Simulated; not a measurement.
## Convergence series on a (111) slab of Na (cut from a parent of space group no. 229; 10 atoms in the cell)

```
Na
1.0
    5.95108     0.00000     0.00000
    2.97554     5.15379     0.00000
    0.00000     0.00000    22.93280
Na
10
Cartesian
  6.70445   3.82418   7.23154
  3.68303   2.12020   5.98275
  3.70504   2.11382   9.62322
  0.86295   0.46682   8.38329
  0.75973   0.42291  12.12159
  6.71887   3.89260  10.82956
  6.71801   3.83441  14.50238
  3.70149   2.23619  13.37709
  3.65297   2.17774  16.90377
  0.68773   0.38525  15.70901
```

Computed with PBE, PAW files (plane waves).

The starting cell comes from a database of computed structures (which also holds hypothetical and non-ambient phases and stackings), without a prior relaxation at this level. The slab is cut from that crystal, and its faces are unrelaxed. Its atoms were displaced at random. Without a gap this mesh is coarse (it stands for a supercell whose shortest in-plane vector is 18 Å).

Held fixed: kpoints.mp_grid.grid = 3 3 1; hamiltonian.xc = pbe; hamiltonian.pseudopotentials = {kind: paw} (the program's default PAW files); scf.occupations.method = fermi_dirac; scf.occupations.width = 0.01 Ry.

ΔF is the free energy per atom less that of the last row (28.0).

```json
[
 {"vacuum between outermost atoms (Å)": "3.0", "ΔF (meV/atom)": "-15.0", "largest force (eV/Å)": "0.399", "plane waves": "8339", "bands": "56"},
 {"vacuum between outermost atoms (Å)": "4.0", "ΔF (meV/atom)": "-10.5", "largest force (eV/Å)": "0.109", "plane waves": "8905", "bands": "56"},
 {"vacuum between outermost atoms (Å)": "5.0", "ΔF (meV/atom)": "-0.70", "largest force (eV/Å)": "0.109", "plane waves": "9509", "bands": "56"},
 {"vacuum between outermost atoms (Å)": "6.0", "ΔF (meV/atom)": "2.2", "largest force (eV/Å)": "0.112", "plane waves": "10077", "bands": "57"},
 {"vacuum between outermost atoms (Å)": "8.0", "ΔF (meV/atom)": "0.97", "largest force (eV/Å)": "0.110", "plane waves": "11283", "bands": "57"},
 {"vacuum between outermost atoms (Å)": "10.0", "ΔF (meV/atom)": "0.24", "largest force (eV/Å)": "0.110", "plane waves": "12477", "bands": "57"},
 {"vacuum between outermost atoms (Å)": "12.0", "ΔF (meV/atom)": "0.05", "largest force (eV/Å)": "0.110", "plane waves": "13697", "bands": "57"},
 {"vacuum between outermost atoms (Å)": "15.0", "ΔF (meV/atom)": "0.00", "largest force (eV/Å)": "0.109", "plane waves": "15519", "bands": "57"},
 {"vacuum between outermost atoms (Å)": "18.0", "ΔF (meV/atom)": "0.00", "largest force (eV/Å)": "0.109", "plane waves": "17293", "bands": "57"},
 {"vacuum between outermost atoms (Å)": "22.0", "ΔF (meV/atom)": "0.00", "largest force (eV/Å)": "0.109", "plane waves": "19635", "bands": "57"},
 {"vacuum between outermost atoms (Å)": "28.0", "ΔF (meV/atom)": "0.00", "largest force (eV/Å)": "0.109", "plane waves": "23267", "bands": "57"}
]
```

Energy within 0.5 meV/atom of the last row: from vacuum between outermost atoms (Å) = 10.0 on; the one before it is off by 0.97 meV/atom.

Largest force within 0.02 eV/Å of the last row: from vacuum between outermost atoms (Å) = 4.0 on; the one before it is off by 0.29 eV/Å. The value it settles on is 0.109 eV/Å at this level of theory and with the other settings as held.

Left out of this page: 1 run of the series outside the window shown, repeating another row's setting, or not comparable.

Keys are those of the program.
